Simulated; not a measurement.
Levels about the gap of amorphous Si₃₀N₄₁La (72 atoms in a cell of 822 Å³, 3.14 g/cm³; zone centre alone, so wide bands show as single levels with stretches between that a denser mesh fills), at the geometry that PBE relaxed, where it gives 0.1 GPa on a denser mesh. The participation number counts the atoms over which a state spreads; weights are charges in smoothed Voronoi cells. The levels come from a single point, so bond lengths are those of that geometry. Method of the levels: PBE, scalar-relativistic without spin-orbit coupling. Sampling: the zone centre alone; Fermi-Dirac width 0.02 eV; no spin polarisation. At PBE the highest filled level spreads over about 8 atoms and the lowest empty one over about 10, and they lie 2.12 eV apart at the zone centre.

Preparation: random packing, a CHGNet melt and quench, and a DFT relaxation. N atoms were pushed apart under 1.9 Å during the dynamics, to hinder bonds among them. The hot cell started wider than the set density and was brought back towards it in steps. It is the lowest in DFT energy of 2 quenches. It is a model cell: composition and starting density were chosen by hand, and all elements were melted together. No dispersion term was used. Its density started from a set value of 3.14 and ended at 3.14 g/cm³. Cooling (nominally 300 K/ps over its main leg) ran many orders faster than in experiment, which tends to leave more defects and strain. A cell of this size samples the disorder only roughly. The volume was free in the relaxation, at fixed shape. Stress components on the final sampling reach 5.8 GPa.

| E - E(highest filled), eV | filling | participation number | largest on | weight La | weight N | weight Si |
|---|---|---|---|---|---|---|
| -0.50 | filled | 21.4 | N, 3 neighbours | 0.01 | 0.88 | 0.11 |
| -0.44 | filled | 20.4 | N, 3 neighbours | 0.01 | 0.89 | 0.10 |
| -0.39 | filled | 12.2 | N, 3 neighbours | 0.01 | 0.89 | 0.10 |
| -0.34 | filled | 15.4 | N, 3 neighbours | 0.01 | 0.90 | 0.10 |
| -0.20 | filled | 9.9 | N, 2 neighbours | 0.00 | 0.88 | 0.12 |
| -0.13 | filled | 13.1 | N, 2 neighbours | 0.01 | 0.89 | 0.10 |
| 0.00 | filled | 8.3 | N, 3 neighbours | 0.00 | 0.90 | 0.10 |
| 2.12 | empty | 10.1 | Si, 4 neighbours | 0.02 | 0.46 | 0.52 |
| 2.46 | empty | 1.6 | La, 5 neighbours | 0.80 | 0.11 | 0.10 |
| 2.53 | empty | 1.1 | La, 5 neighbours | 0.94 | 0.04 | 0.02 |
| 2.62 | empty | 1.1 | La, 5 neighbours | 0.95 | 0.04 | 0.01 |
| 2.62 | empty | 1.1 | La, 5 neighbours | 0.94 | 0.04 | 0.02 |
| 2.68 | empty | 1.2 | La, 5 neighbours | 0.91 | 0.06 | 0.03 |
| 2.71 | empty | 1.4 | La, 5 neighbours | 0.84 | 0.09 | 0.07 |

Most localised among these are the empty levels from +2.53 to +2.62 eV, on the La atom, which has 5 neighbours (N 2.38 Å, N 2.51 Å, N 2.82 Å, N 2.93 Å, N 2.98 Å).
